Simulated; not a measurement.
Band offset of GaAs/Al0.75Ga0.25As (110) on GaAs by the potential line-up, from a (110) superlattice of 8 layers of GaAs and 8 of Al0.75Ga0.25As (both in the zinc blende type), in-plane lattice that of GaAs; the cell holds Ga40As64Al24 (the alloy is one fixed pattern in a 16-atom cell, repeated, and so ordered). Offsets are the edge of Al0.75Ga0.25As less that of GaAs.

Methods: PBE (plane waves to 420 eV, PAW); HSE06 (plane waves to 420 eV, PAW). Geometries and values that name no level are of the first. No spin–orbit coupling; PBE gaps are too small against experiment. Its k-point mesh 4×3×1, Fermi–Dirac width 0.01 eV. HSE06 ran on meshes of its own (5×4×5, 2×2×4); its edges and gaps are taken over the mesh and over extra points off it, mostly where PBE has its edges.

| quantity (eV) | GaAs | Al0.75Ga0.25As |
|---|---|---|
| valence edge over the bulk's mean potential (HSE06) | 1.198 | 0.751 |
| conduction edge over the same (HSE06) | 2.193 | 2.832 |

In the superlattice the mean electrostatic potential energy in Al0.75Ga0.25As lies +0.087 eV against that in GaAs (PBE).

**Question.** Work out the offsets and the type of alignment.

**Answer.** Valence: 0.751 − (1.198) + (+0.087) = -0.360 eV. Conduction: 2.832 − (2.193) + (+0.087) = +0.726 eV. The junction is type I (straddling).
